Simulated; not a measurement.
The parent structure is WSe$_{2}$ in the 2H-MoS2 type structure (space group P6_3/mmc, No. 194; a = 3.231 Å, c = 12.411 Å; layered, stacked along the Cartesian z axis).

Now apply this change: cell and atoms relaxed at a pressure of 3 GPa.

Levels (PAW): PBEsol-D3(BJ) (420 eV, without spin-orbit coupling); r2SCAN (500 eV, without spin-orbit coupling).

The geometry is relaxed with PBEsol-D3(BJ).

| Property | Value |
|---|---|
| PBEsol-D3(BJ) smallest direct gap | 1.44 eV |
| PBEsol-D3(BJ) width of the top valence band | 1.66 eV |
| PBEsol-D3(BJ) lowest conduction level above the VBM at special points | K 1.16 eV; H 1.47 eV; M 2.11 eV; L 2.30 eV |

With r2SCAN at the same geometry, the smallest direct gap increases by 0.26 eV to 1.70 eV; the width of the top valence band increases by 0.15 eV, from 1.66 eV to 1.81 eV; the lowest conduction level above the VBM at special points changes from K 1.16 eV; H 1.47 eV; M 2.11 eV; L 2.30 eV to K 1.37 eV; H 1.57 eV; M 2.31 eV; L 2.42 eV.

Single points use the geometry relaxed with PBEsol-D3(BJ). Their cutoffs differ, which shifts pressures a little. Spin-orbit coupling, missing from the scalar runs, can matter with W. Load acts through the strain it causes; cell and atoms are relaxed under it. Whether these cells are dynamically stable was not tested.
